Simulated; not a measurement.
The reference is Ta in the bcc (W type) structure (space group Im-3m, No. 229; relaxed with 0.1 eV smearing).

```
CELL_PARAMETERS angstrom
     -1.66030     1.66030     1.66030
      1.66030    -1.66030     1.66030
      1.66030     1.66030    -1.66030
ATOMIC_POSITIONS crystal
  Ta 0.00000 0.00000 0.00000
```

Cartesian axes are those of the cell as printed.

Calculations: PBE, spin-orbit coupling left out, earlier PAW set.

Strains are applied to the cell and any free atomic positions relax; under biaxial strain the out-of-plane vector relaxes too.

One change was made to it. Results:

The energy grows by 4.3 meV/atom; the volume per atom rises by 0.19 Å³, from 18.31 Å³ to 18.50 Å³.

### Question
Name the change that was made.
(A) biaxial strain −0.25 %, plane normal [111], relaxed out of plane
(B) isotropic strain −1.22 %
(C) biaxial strain +2.14 %, plane normal [001], relaxed out of plane
(D) biaxial strain +1.32 %, plane normal [001], relaxed out of plane

### Answer
D, biaxial strain +1.32 %, plane normal [001], relaxed out of plane. For comparison, the energy relative to the base in the other runs: biaxial strain −0.25 %, plane normal [111], relaxed out of plane gives +0.2 meV/atom; biaxial strain +2.14 %, plane normal [001], relaxed out of plane gives +11 meV/atom; isotropic strain −1.22 % gives +15 meV/atom.

No phonon test of stability was made. The final runs are not spin-polarised.
